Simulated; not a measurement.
# Direct exchange hop of Cu-vacancy pair in WN (P-6m2), neutral cell

System: Cu-vacancy pair (Cu on one host W site, one W site vacant) in WN (P-6m2) (neutral cell). These are PBE, PAW (plane waves to 420 eV) values and carry that method's errors.

Settings: 54 host sites, the relaxed PBE lattice, a 2×2×2 k-point mesh shifted by half a step along c, smearing 0.10 eV, spin-restricted, no image-charge correction. Static, classical nuclei. Spin-orbit coupling is left out. The host's phase is taken as given; its stability against other phases was not computed. Forms of the defect that were not tried may lie lower.

Barriers: single points on a 4×4×3 k-point mesh shifted by half a step along c at the bands' geometries.

```
Route                                                                                               Start site over the lowest site run (eV)  Hop (Å)  Forward barrier (eV)  Backward barrier (eV)     Neighbours at the start  Neighbours at the saddle                        Saddle order  Forward, on the band's own sampling (eV)
--------------------------------------------------------------------------------------------------  ----------------------------------------  -------  --------------------  ---------------------  --------------------------  ------------------------  ----------------------------------  ----------------------------------------
direct exchange of Cu with the vacancy (Cu-vacancy distance between ideal sites 2.87 Å throughout)                                      0.00     1.57                  0.07                   0.07  2 N at 2.01, 2 N at 2.35 Å             2 N at 1.88 Å  not checked, on a symmetry element                                      0.10
```

Paths come from nudged elastic bands with a climbing image.  A band can be held on a symmetry element, so unchecked saddle points there may be too high.

The whole set of runs took around 2.5 core-hours (rough).
